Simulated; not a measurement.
**TiO$_{2}$ (space group C2/m, No. 12; a cell from a computed database, its experimental status unchecked)**

Space group C2/m (No. 12); a = 12.159 Å, b = 3.730 Å, c = 6.533 Å, α = 90.00°, β = 106.95°, γ = 90.00°

| atom | site | symmetry | x | y | z |
|---|---|---|---|---|---|
| Ti | 4i | m | 0.1951 | 0.0000 | 0.2836 |
| Ti | 4i | m | 0.1009 | 0.0000 | 0.7085 |
| O | 4i | m | 0.0583 | 0.0000 | 0.3699 |
| O | 4i | m | 0.3618 | 0.0000 | 0.2949 |
| O | 4i | m | 0.1338 | 0.0000 | 0.0034 |
| O | 4i | m | 0.2638 | 0.0000 | 0.6518 |
(The calculation used a cell of 12 atoms; values per cell refer to that cell.)

Level of theory: DFT with PBEsol, PAW potentials and a 420 eV plane-wave cutoff, no spin-orbit coupling. Settings: 8×8×5 k-points, 0.05 eV Fermi–Dirac smearing.

| Quantity | Result |
|---|---|
| Volume per atom | 11.81 Å³ |
| Density | 3.74 g/cm³ |
| Band gap | 2.81 eV, indirect, M₂–D (86 % along) → Γ |
| Total energy | -1199.954 eV/atom (σ→0; compares only within this code and set-up) |

No phonon test of stability was made. The final runs are not spin-polarised. This is not the structure that TiO2 has at room temperature and ambient pressure.
